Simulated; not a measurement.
We consider wurtzite ZnTe (metastable phase), described by r²SCAN+rVV10 (PAW).

Settings: plane-wave cutoff 560 eV, 12×12×6 k mesh (along the axes of the cell as run), Fermi–Dirac smearing 0.01 eV, scalar-relativistic PAW data made under PBE.

Shape and atoms are relaxed at each volume.

The smallest gap on the k mesh against volume, whichever conduction state is lowest; x = 100 ln(V/28.123 Å³). One gap is withheld.

```
V (Å³/atom)      x  gap (eV)
-----------  -----  --------
26.998       -4.08     2.061
27.561       -2.02     1.978
28.123        0.00     1.877
28.685        1.98     1.778
29.248        3.92         ?
```

Task: Fit a straight line to the rows shown, give the volume deformation potential and predict the withheld gap.

Result: Means of the 4 rows: x̄ = -1.030, ȳ = 1.9235 eV. Σ(x − x̄)(y − ȳ) = -0.9592 and Σ(x − x̄)² = 20.404, so the slope is -0.0470 eV per unit of x, and dE_g/d ln V = -4.7 eV. At x = 3.92: 1.9235 + (-0.0470) × (3.92 − (-1.030)) = 1.691 eV. The run gives 1.680 eV, 0.011 eV below the line. The gap rises less between the two smallest volumes than the other rows suggest, most likely because another conduction-band state becomes the lowest under compression. The fitted slope therefore mixes two states and is too shallow for the volumes near and above equilibrium.

Spin–orbit coupling is not included; with these elements it can move the gap by several tenths of an eV or more.
